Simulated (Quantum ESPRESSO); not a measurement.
A relaxation of the atoms of KHgF3 (Cmm2, 5 atoms in the cell) with Quantum ESPRESSO.

Level of theory: LDA (PZ), GBRV 1.5 ultrasoft (LDA) pseudopotentials (plane waves; Quantum ESPRESSO).

This input was run:

```fortran
&CONTROL
   calculation = 'relax'
   prefix = 'KHgF3'
   outdir = './tmp/'
   pseudo_dir = './'
   forc_conv_thr = 3.9e-05
/
&SYSTEM
   ibrav = 0
   nat = 5
   ntyp = 3
   ecutwfc = 40
   ecutrho = 200
   occupations = 'fixed'
   nbnd = 27
/
&ELECTRONS
   conv_thr = 1.0d-10
   mixing_beta = 0.3
/
&IONS
/
ATOMIC_SPECIES
K     39.0983  k_lda_v1.4.uspp.F.UPF
Hg   200.5920  hg_lda_v1.uspp.F.UPF
F     18.9984  f_lda_v1.4.uspp.F.UPF
ATOMIC_POSITIONS {crystal}
K     0.00000000    0.00000000    0.53325300
Hg    0.50000000    0.50000000    0.00000000
F     0.00000000    0.50000000    0.00000000
F     0.50000000    0.00000000    0.00000000
F     0.50000000    0.50000000    0.50000000
K_POINTS {automatic}
3 3 3  0 0 0
CELL_PARAMETERS {angstrom}
   3.19235900    -3.19847100     0.00000000
   3.19235900     3.19847100     0.00000000
   0.00000000     0.00000000     4.51081700
```

Output (repeated stretches shortened):

```
     Self-consistent Calculation

     iteration #  1     ecut=    40.00 Ry     beta= 0.30

     total energy              =    -310.28773605 Ry
     estimated scf accuracy    <       0.44734971 Ry

     iteration #  2     ecut=    40.00 Ry     beta= 0.30

     total energy              =    -310.36442574 Ry
     estimated scf accuracy    <       0.04732952 Ry

     iteration #  3     ecut=    40.00 Ry     beta= 0.30

     total energy              =    -310.35636029 Ry
     estimated scf accuracy    <       0.01852630 Ry

   [... 7 blocks of this kind left out ...]

     iteration # 11     ecut=    40.00 Ry     beta= 0.30

     total energy              =    -310.35918480 Ry
     estimated scf accuracy    <          2.7E-09 Ry

     iteration # 12     ecut=    40.00 Ry     beta= 0.30
     End of self-consistent calculation

     highest occupied, lowest unoccupied level (ev):     2.7119    3.5612

!    total energy              =    -310.35918480 Ry
     estimated scf accuracy    <          2.3E-11 Ry

     convergence has been achieved in  12 iterations

     Forces acting on atoms (cartesian axes, Ry/au):

   [... lines left out ...]
     Total force =     0.005757     Total SCF correction =     0.000002
     highest occupied, lowest unoccupied level (ev):     2.4817    3.4757
!    total energy              =    -310.36637166 Ry
     Total force =     0.000205     Total SCF correction =     0.000002
   [... lines left out ...]
     history already reset at previous step: exiting
     Energy error            =      5.5E-07 Ry
     Gradient error          =      1.6E-04 Ry/Bohr

     bfgs failed after  31 scf cycles and  25 bfgs steps, convergence not achieved
     (criteria: energy <  1.0E-04 Ry, force <  3.9E-05 Ry/Bohr)

     End of BFGS Geometry Optimization

     Final energy             =    -310.3663716575 Ry

     File ./tmp/KHgF3.bfgs deleted, as requested
Begin final coordinates

ATOMIC_POSITIONS (crystal)
K                0.0000000000        0.0000000000        0.6282280076
Hg               0.5000000000        0.5000000000        0.0147346502
F                0.0000000000        0.5000000000       -0.0567846311
F                0.5000000000        0.0000000000       -0.0567846311
F                0.5000000000        0.5000000000        0.5038596045
End final coordinates

   JOB DONE.
```

The relaxation ended unconverged.  The full log also holds: “WARNING: bfgs curvature condition failed, Theta= 0.822”. The full log also holds: “c_bands:  1 eigenvalues not converged”.

The starting cell comes from a database of computed structures (which also holds hypothetical and non-ambient phases and stackings), without a prior relaxation at this level. Its lattice was rescaled by up to half a per cent. For this run, on top of that: one atom moved by 0.15 angstrom. Spin-orbit coupling is off.

Cost on one core of a shared machine: roughly 7 min.
